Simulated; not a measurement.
## Report on BN (P6₃/mmc): defects, surfaces and added species

All numbers come from an electronic-structure code, plane waves with PAW, the program's default PAW set, cutoff 420 eV. The structures are at rest with PBE+D3(BJ), within the held lattices; other levels are single points on them. Neutral cells; Fermi-Dirac smearing of at most 0.10 eV in the solids, energies taken to zero width. The lattices are those relaxed with PBE+D3(BJ), so at other levels the solids can be strained, which adds to the spread. Larger cells are relaxed from a start prepared with the learned potential CHGNet, on a coarser mesh till forces fall under 0.03 eV/Å, which some starts already meet. A dispersion term (D3(BJ), or D4 for r2SCAN) was computed beside these levels and is taken off wherever the name lacks it. Space groups of crystals are read within 0.01 Å. No zero-point or thermal terms. No structure search was made; lower ones may exist. Spin-orbit coupling is left out. The d electrons get no Hubbard U. Spin states are those reached from the starting moments, not proven ground states. No correction for cell size. For some rows: mesh and cell size may move defect energies by 0.1 eV or more. For some rows: the value holds for the reservoirs listed; other chemical potentials shift it. For some rows a cell is symmetric and got no random move, so less symmetric positions weren't tried.

V_X is an empty X site, X_Y an X atom on a Y site, X_i an atom off the sites; brackets name the cell and the reservoirs that each value is measured against.

### Configurations in cells of BN (P6₃/mmc) (eV)

Each row is the first configuration less the second, in cells of equal width whose heights along the vacuum differ slightly. In the Mo row only the first configuration was run with spin; the second (Mo bound to 3 B and 3 N) was run without, so "parallel moments" holds for the first alone, and a magnetic state of the second, if there is one, could lie lower and shrink the difference.

```
system                                                                                                                                                          PBE  PBE+D3(BJ)
------------------------------------------------------------------------------------------------------------------------------------------------------------  -----  ----------
BN(0001) layer with Mo (no bond, above the top plane) less BN(0001) layer with Mo (bound to 3 B and 3 N, above the top plane); parallel moments               -1.04       -1.00
BN(0001) layer with W (bound to 1 N and 3 B, above the top plane) less BN(0001) layer with W (bound to 3 B and 3 N, above the top plane); parallel moments    -0.64       -0.58
BN(0001) layer with Ru (bound to 3 B and 3 N, above the top plane) less BN(0001) layer with Ru (bound to 1 N and 3 B, above the top plane); parallel moments  -0.53       -0.54
BN(0001) layer with Ir (bound to 1 N and 3 B, above the top plane) less BN(0001) layer with Ir (bound to 3 B and 3 N, above the top plane); parallel moments  -0.16       -0.15
BN(0001) layer with Rh (bound to 3 B and 3 N, above the top plane) less BN(0001) layer with Rh (bound to 1 N and 3 B, above the top plane); parallel moments   0.10        0.09
BN(0001) layer with Cu (no bond, above the top plane) less BN(0001) layer with Cu (bound to 1 N, above the top plane); parallel moments                        0.12        0.09
```

With PBE the lowest row is BN(0001) layer with Mo (no bond, above the top plane) less BN(0001) layer with Mo (bound to 3 B and 3 N, above the top plane); parallel moments (-1.04) and the highest BN(0001) layer with Cu (no bond, above the top plane) less BN(0001) layer with Cu (bound to 1 N, above the top plane); parallel moments (0.12). PBE+D3(BJ) differs from PBE by 0.01 on average (median 0.00, six rows), most for BN(0001) layer with W (bound to 1 N and 3 B, above the top plane) less BN(0001) layer with W (bound to 3 B and 3 N, above the top plane); parallel moments (0.06), and keeps the order of all rows that lie clearly apart.

### Uncharged defects in BN (P6₃/mmc) (eV)

Each row is a formation energy against the perfect crystal and the reservoirs in brackets; V_X is an empty X site, X_Y an X atom on a Y site, X_i an atom off the sites.

```csv
system,PBE,PBE+D3(BJ)
Mg_i + V_B (200 sites; V_B amid 3 N; Mg_i amid 4 N; 1.2 Å apart; Mg (hcp); N2 (gas)); parallel moments,3.20,2.96
Mg_i + V_B (200 sites; V_B amid 3 N; Mg_i amid 4 N; 1.2 Å apart; B (R-3m); Mg (hcp)); parallel moments,5.68,5.51
```

With PBE the lowest row is Mg_i + V_B (200 sites; V_B amid 3 N; Mg_i amid 4 N; 1.2 Å apart; Mg (hcp); N2 (gas)); parallel moments (3.20) and the highest Mg_i + V_B (200 sites; V_B amid 3 N; Mg_i amid 4 N; 1.2 Å apart; B (R-3m); Mg (hcp)); parallel moments (5.68). PBE+D3(BJ) differs from PBE by -0.21 on average (median -0.21, two rows), most for Mg_i + V_B (200 sites; V_B amid 3 N; Mg_i amid 4 N; 1.2 Å apart; Mg (hcp); N2 (gas)); parallel moments (-0.24).
